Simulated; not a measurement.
A bare CoAl wire along [100], square section, 13 atoms a period, off equilibrium:

```xyz
13
Lattice="17.0000 0.0000 0.0000 0.0000 17.0000 0.0000 0.0000 0.0000 2.8500" Properties=species:S:1:pos:R:3 pbc="T T T"
Co     5.6500     5.6500     0.0000
Co     5.6500     8.5000     0.0000
Co     5.6500    11.3500     0.0000
Al     7.0750     7.0750     1.4250
Al     7.0750     9.9250     1.4250
Co     8.5000     5.6500     0.0000
Co     8.5000     8.5000     0.0000
Co     8.5000    11.3500     0.0000
Al     9.9250     7.0750     1.4250
Al     9.9250     9.9250     1.4250
Co    11.3500     5.6500     0.0000
Co    11.3500     8.5000     0.0000
Co    11.3500    11.3500     0.0000
```

Calculation: PBE (plane waves to 420 eV, PAW). Mesh 1×1×22. No spin polarisation, so a magnetic state wasn't tested. Isolated but for its images some 11 Å away. An idealised model, cut from the bulk lattice. Fermi–Dirac width 0.05 eV.

Task: What forces act on the atoms (eV/Å, in the order given)?

Result: 
```csv
atom,Fx,Fy,Fz
Co1,1.181,1.181,0.000
Co2,0.497,0.000,0.000
Co3,1.181,-1.181,0.000
Al4,-0.555,-0.555,0.000
Al5,-0.555,0.555,0.000
Co6,0.000,0.497,0.000
Co7,0.000,0.000,0.000
Co8,0.000,-0.497,0.000
Al9,0.555,-0.555,0.000
Al10,0.555,0.555,0.000
Co11,-1.181,1.181,0.000
Co12,-0.497,0.000,0.000
Co13,-1.181,-1.181,0.000
```
